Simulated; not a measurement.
A structure of (Ga,Al)2O3 alloy cell Al3Ga5O12 (beta-gallia start) off equilibrium:

```yaml
crystal:
  lattice:
    - [0.00000, -3.01047, 0.00000]
    - [11.87553, 0.00000, -2.94528]
    - [-0.01082, 0.00000, 5.79758]
  atoms:
    - { symbol: Ga, position: [0.00000, 0.09270, 0.80025] }
    - { symbol: Ga, position: [0.50000, 0.58757, 0.79109] }
    - { symbol: Ga, position: [0.00000, 0.91081, 0.20464] }
    - { symbol: Ga, position: [0.50000, 0.40366, 0.19803] }
    - { symbol: Ga, position: [0.00000, 0.65929, 0.31629] }
    - { symbol: Al, position: [0.50000, 0.15953, 0.31943] }
    - { symbol: Al, position: [0.00000, 0.33771, 0.67902] }
    - { symbol: Al, position: [0.50000, 0.84345, 0.68574] }
    - { symbol: O, position: [0.00000, 0.16490, 0.11961] }
    - { symbol: O, position: [0.50000, 0.66528, 0.10664] }
    - { symbol: O, position: [0.00000, 0.84047, 0.88519] }
    - { symbol: O, position: [0.50000, 0.33322, 0.87859] }
    - { symbol: O, position: [0.00000, 0.17500, 0.56132] }
    - { symbol: O, position: [0.50000, 0.67827, 0.57104] }
    - { symbol: O, position: [0.00000, 0.83066, 0.44595] }
    - { symbol: O, position: [0.50000, 0.32278, 0.43819] }
    - { symbol: O, position: [0.00000, 0.49478, 0.25474] }
    - { symbol: O, position: [0.50000, 0.00272, 0.26043] }
    - { symbol: O, position: [0.00000, 0.49572, 0.73902] }
    - { symbol: O, position: [0.50000, 0.00149, 0.74480] }
```

Method: PBE (plane waves to 420 eV, PAW). Scalar-relativistic, without spin–orbit coupling. Its k-point mesh 7×2×4, Fermi–Dirac width 0.01 eV.

Task: What forces act on the atoms (eV/Å, in the order given), and what is the pressure?

Result: 
| atom | Fx | Fy | Fz |
|---|---|---|---|
| Ga1 | -0.173 | 0.000 | -0.096 |
| Ga2 | -0.223 | 0.000 | -0.009 |
| Ga3 | 0.267 | 0.000 | 0.048 |
| Ga4 | 0.086 | 0.000 | 0.076 |
| Ga5 | 0.001 | 0.000 | 0.011 |
| Al6 | -0.044 | 0.000 | -0.025 |
| Al7 | 0.004 | 0.000 | 0.027 |
| Al8 | 0.112 | 0.000 | 0.091 |
| O9 | 0.096 | 0.000 | 0.097 |
| O10 | 0.123 | 0.000 | 0.050 |
| O11 | -0.148 | 0.000 | -0.073 |
| O12 | -0.056 | 0.000 | -0.101 |
| O13 | 0.032 | 0.000 | 0.021 |
| O14 | -0.002 | 0.000 | -0.043 |
| O15 | -0.119 | 0.000 | -0.055 |
| O16 | -0.028 | 0.000 | -0.007 |
| O17 | -0.034 | 0.000 | 0.058 |
| O18 | -0.092 | 0.000 | 0.033 |
| O19 | 0.159 | 0.000 | -0.061 |
| O20 | 0.041 | 0.000 | -0.042 |

Pressure: 0.50 GPa.
